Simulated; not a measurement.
Starting structure for the (110) surface of silicon in its 1x1 cell, relaxed from an ideal cut (the real face may reconstruct), outermost plane spacing 1.93 Å in the ideal cut.

```
CELL_PARAMETERS angstrom
      3.86787     0.00000     0.00000
      0.00000     5.47000     0.00000
      0.00000     0.00000    26.00000
ATOMIC_POSITIONS crystal
  Si 0.50000 0.50000 0.31404
  Si 0.00000 0.25000 0.31404
  Si 0.00000 0.00000 0.38843
  Si 0.50000 0.75000 0.38843
  Si 0.50000 0.50000 0.46281
  Si 0.00000 0.25000 0.46281
  Si 0.00000 0.00000 0.53719
  Si 0.50000 0.75000 0.53719
  Si 0.50000 0.50000 0.61157
  Si 0.00000 0.25000 0.61157
  Si 0.00000 0.00000 0.68596
  Si 0.50000 0.75000 0.68596
```

Method: PBE (plane waves to 420 eV, PAW).

Set-up: 12 atoms, 9.7 Å thick at the start (thin: gaps and levels are the slab's own); mesh 7x5x1; 0.025 eV smearing; dipole correction on; all atoms relaxed; symmetry of the start imposed; no spin (no spin-polarised run to compare, though such a face may carry moments), no spin-orbit, no U.

**Question.** Which atoms move most when this structure relaxes, how far, and what energy is gained?

**Answer.** the energy falls by 0.23 eV. Moves over a fifth of the largest (Å, atoms counted from 1):

```tsv
atom	Δx	Δy	Δz
Si1	0.00	-0.09	0.22
Si2	0.00	0.09	0.22
Si11	0.00	-0.09	-0.22
Si12	0.00	0.09	-0.22
```

Path of the relaxation:

```json
[
 {"step": "1", "E − E_final (eV)": "0.227", "largest force component (eV/Å)": "0.536"},
 {"step": "2", "E − E_final (eV)": "0.109", "largest force component (eV/Å)": "0.268"},
 {"step": "3", "E − E_final (eV)": "0.015", "largest force component (eV/Å)": "0.198"},
 {"step": "5", "E − E_final (eV)": "0.000", "largest force component (eV/Å)": "0.039"},
 {"step": "6", "E − E_final (eV)": "0.000", "largest force component (eV/Å)": "0.004"}
]
```
